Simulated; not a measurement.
Start from SnO (space group Cmce, No. 64; a = 4.509 Å, b = 5.163 Å, c = 12.144 Å; a layered crystal, not the common tetragonal form of SnO). Axes: x, y, z lie along a, b, c of the conventional cell.

Levels (PAW): r2SCAN+rVV10 (500 eV, scalar-relativistic without spin-orbit coupling); HSE06 (420 eV, without spin-orbit coupling).

Its gap is 1.64 eV with r2SCAN+rVV10 and 2.10 eV with HSE06.

The change: the symmetric strain tensor [-0.0253 -0.0016 -0.0077; -0.0016 0.0057 0.0058; -0.0077 0.0058 -0.0084]; the atoms relax in the strained cell.

With r2SCAN+rVV10 the gap becomes 1.53 eV.

Problem. If the HSE06 correction stayed the same, what would the HSE06 gap be, and what does the HSE06 run give?

Solution. A rigid correction of +0.46 eV gives 1.99 eV. The HSE06 run gives 1.97 eV, so the two effects roughly add.

Single points use the geometry relaxed with r2SCAN+rVV10. HSE06 gaps are upper bounds (no full band path). No phonon test of stability was made.
